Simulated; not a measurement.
GaAs under load (space group I-4m2), r2SCAN with spin-orbit coupling, rigid bands. Condition of this run: uniaxial stress along [001] of 3.6 GPa (compression positive) (the target of the relaxation). Band gap 0.82 eV, N_c = 4.01e17 cm⁻³ and N_v = 2.27e18 cm⁻³ at 300 K, conductivity masses along z (a = (0.00, 2.88, 2.69) Å; b = (2.88, 0.00, 2.69) Å; c = (2.88, 2.88, 0.00) Å) of 0.0594 mₑ (electrons) and 0.0982 mₑ (holes). Take k_BT = 0.02585 eV.

Find the intrinsic carrier density and the intrinsic Fermi level.

n_i = √(N_c N_v) exp(−E_g/2k_BT) = 9.54e17 × exp(−15.86) = 1.2e11 cm⁻³. The level lies (k_BT/2) ln(N_v/N_c) = 22 meV from mid-gap (positive towards the conduction band). Each 0.1 eV added to the gap lowers n_i by a factor of 6.9.

A film of it is 8 nm thick, with its normal along the direction named. Estimate the confinement energies in an infinite well.

ħ²π²/(2m t²) = 0.376 eV·nm²/(m/mₑ × t²) gives 98.9 meV for electrons and 59.8 meV for holes, so the gap would widen to about 0.98 eV. Finite barriers and nonparabolic bands lower this, and where several valleys or bands share the same edge, the heaviest mass along the normal sets the lowest level, not this average. Stress along [001] splits the heavy and light holes, so their order in the film depends on that splitting too.

What thermal injection velocity √(2k_BT/πm) limits a ballistic channel along the direction named?

2.21e7 cm/s for electrons and 1.72e7 cm/s for holes, a ratio of √(m_h/m_e) = 1.29, for dilute carriers.

Rigid bands with the computed gap; masses take one relaxation time for all states. Geometry: cell and atoms relaxed with PBEsol.
